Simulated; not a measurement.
Starting structure for the (100) surface of diamond, 2 pairs of surface atoms bonded, no caps (bottom of the slab: built like the top, H on every dangling bond, free).

```yaml
crystal:
  lattice:
    - [5.05093, 0.00000, 0.00000]
    - [0.00000, 5.05093, 0.00000]
    - [0.00000, 0.00000, 27.50000]
  atoms:
    - { symbol: C, position: [0.00000, 0.09351, 0.33571] }
    - { symbol: C, position: [0.00000, 0.40649, 0.33571] }
    - { symbol: C, position: [0.50000, 0.09351, 0.33571] }
    - { symbol: C, position: [0.50000, 0.40649, 0.33571] }
    - { symbol: C, position: [0.25000, 0.50000, 0.36818] }
    - { symbol: C, position: [0.25000, 0.00000, 0.36818] }
    - { symbol: C, position: [0.75000, 0.50000, 0.36818] }
    - { symbol: C, position: [0.75000, 0.00000, 0.36818] }
    - { symbol: C, position: [0.25000, 0.25000, 0.40065] }
    - { symbol: C, position: [0.25000, 0.75000, 0.40065] }
    - { symbol: C, position: [0.75000, 0.25000, 0.40065] }
    - { symbol: C, position: [0.75000, 0.75000, 0.40065] }
    - { symbol: C, position: [0.50000, 0.75000, 0.43312] }
    - { symbol: C, position: [0.50000, 0.25000, 0.43312] }
    - { symbol: C, position: [0.00000, 0.75000, 0.43312] }
    - { symbol: C, position: [0.00000, 0.25000, 0.43312] }
    - { symbol: C, position: [0.50000, 0.50000, 0.46559] }
    - { symbol: C, position: [0.50000, 0.00000, 0.46559] }
    - { symbol: C, position: [0.00000, 0.50000, 0.46559] }
    - { symbol: C, position: [0.00000, 0.00000, 0.46559] }
    - { symbol: C, position: [0.75000, 0.00000, 0.49806] }
    - { symbol: C, position: [0.75000, 0.50000, 0.49806] }
    - { symbol: C, position: [0.25000, 0.00000, 0.49806] }
    - { symbol: C, position: [0.25000, 0.50000, 0.49806] }
    - { symbol: C, position: [0.75000, 0.75000, 0.53052] }
    - { symbol: C, position: [0.75000, 0.25000, 0.53052] }
    - { symbol: C, position: [0.25000, 0.75000, 0.53052] }
    - { symbol: C, position: [0.25000, 0.25000, 0.53052] }
    - { symbol: C, position: [0.00000, 0.25000, 0.56299] }
    - { symbol: C, position: [0.00000, 0.75000, 0.56299] }
    - { symbol: C, position: [0.50000, 0.25000, 0.56299] }
    - { symbol: C, position: [0.50000, 0.75000, 0.56299] }
    - { symbol: C, position: [0.00000, 0.00000, 0.59546] }
    - { symbol: C, position: [0.00000, 0.50000, 0.59546] }
    - { symbol: C, position: [0.50000, 0.00000, 0.59546] }
    - { symbol: C, position: [0.50000, 0.50000, 0.59546] }
    - { symbol: C, position: [0.25000, 0.50000, 0.62793] }
    - { symbol: C, position: [0.25000, 0.00000, 0.62793] }
    - { symbol: C, position: [0.75000, 0.50000, 0.62793] }
    - { symbol: C, position: [0.75000, 0.00000, 0.62793] }
    - { symbol: C, position: [0.25000, 0.25000, 0.66040] }
    - { symbol: C, position: [0.25000, 0.75000, 0.66040] }
    - { symbol: C, position: [0.75000, 0.25000, 0.66040] }
    - { symbol: C, position: [0.75000, 0.75000, 0.66040] }
    - { symbol: C, position: [0.50000, 0.65649, 0.70378] }
    - { symbol: C, position: [0.50000, 0.34351, 0.68196] }
    - { symbol: C, position: [0.00000, 0.65649, 0.70378] }
    - { symbol: C, position: [0.00000, 0.34351, 0.68196] }
    - { symbol: H, position: [0.00000, 0.03172, 0.29622] }
    - { symbol: H, position: [0.00000, 0.46828, 0.29622] }
    - { symbol: H, position: [0.50000, 0.03172, 0.29622] }
    - { symbol: H, position: [0.50000, 0.46828, 0.29622] }
```

These are PBE (plane waves to 420 eV, PAW) values and carry that method's errors.

Set-up: 52 atoms, 11.2 Å thick at the start with caps and adatoms (thin: gaps and levels are the slab's own); mesh 5x5x1; 0.025 eV smearing; dipole correction on; 8 atoms held, the rest relaxed; start symmetry kept, larger cells not searched; no spin, no spin-orbit, no U. Held atoms (counted from 1): 21, 22, 23, 24, 25, 26, 27, 28.

Which atoms move most when this structure relaxes, how far, and what energy is gained?

the energy falls by 8.49 eV. In PBE it is, or lies within 0.01 eV a 1x1 cell of, the lowest of the 2 structures of its composition computed so far; subsurface sites and larger cells were not tried. Moves over a fifth of the largest (Å, atoms counted from 1):

```csv
atom,Δx,Δy,Δz
C45,0.00,-0.10,-0.47
C47,0.00,-0.10,-0.47
H49,0.00,-0.14,0.14
H50,0.00,0.14,0.14
H51,0.00,-0.14,0.14
H52,0.00,0.14,0.14
C46,0.00,0.10,0.13
C48,0.00,0.10,0.13
C38,0.00,0.00,0.13
C40,0.00,0.00,0.13
C37,0.00,0.00,-0.12
C39,0.00,0.00,-0.12
C41,0.00,0.09,0.05
C42,0.00,-0.09,0.05
C43,0.00,0.09,0.05
C44,0.00,-0.09,0.05
```

Path of the relaxation:

| step | E − E_final (eV) | largest force component (eV/Å) |
|---|---|---|
| 1 | 8.486 | 5.278 |
| 2 | 3.123 | 5.857 |
| 3 | 0.307 | 1.394 |
| 5 | 0.025 | 0.353 |
| 6 | 0.019 | 0.810 |
| 7 | 0.001 | 0.070 |
| 8 | 0.000 | 0.021 |
